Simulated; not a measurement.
## (Cu,Ag)I: AgCu7I8

A 16-atom cell of (Cu,Ag)I started in the zinc blende structure, site fractions Cu 0.875, Ag 0.125, short-range order -0.14 among the nearest mixed sites of the first mixed sublattice (0 is random, a negative value favours unlike neighbours), space group F-43m at the end, an ordered arrangement that its symmetry holds.

The mixing enthalpy is taken against the end members in the zinc blende type (which need not be the stable form of AgI), relaxed in the same cell and mesh.

The numbers are results of PBE (plane waves to 420 eV, PAW), not measurements. Spin–orbit coupling is left out; PBE gaps are too small against experiment; with elements this heavy it can move edges by tenths of an eV. Its k-point mesh 4×4×4, Fermi–Dirac width 0.01 eV.

- volume per atom = 29.07 Å³
- Cu–I bonds (within 1.22 times the sum of covalent radii) = 2.645 Å on average, from 2.640 to 2.666 (28)
- Ag–I bonds (within 1.22 times the sum of covalent radii) = 2.798 Å on average, from 2.798 to 2.798 (4)
- mixing enthalpy per site of the mixed sublattice = 18 meV
- departure of the mean lattice parameter from Vegard's line = under 0.15 %, inside the noise of the relaxations
- PBE gap over the mesh and listed points off it = 1.05 eV

```
CELL_PARAMETERS angstrom
      0.00000     6.14958     6.14958
      6.14958     0.00000     6.14958
      6.14958     6.14958     0.00000
ATOMIC_POSITIONS crystal
  Cu 0.00255 0.00255 0.99745
  Cu 0.00000 0.00000 0.50000
  Cu 0.00255 0.49745 0.99745
  Cu 0.00255 0.49745 0.50255
  Cu 0.49745 0.00255 0.99745
  Cu 0.49745 0.00255 0.50255
  Ag 0.50000 0.50000 0.00000
  Cu 0.49745 0.49745 0.50255
  I  0.12516 0.12516 0.12453
  I  0.12516 0.12516 0.62516
  I  0.10595 0.63135 0.13135
  I  0.12516 0.62453 0.62516
  I  0.63135 0.10595 0.13135
  I  0.62453 0.12516 0.62516
  I  0.63135 0.63135 0.13135
  I  0.63135 0.63135 0.60595
```
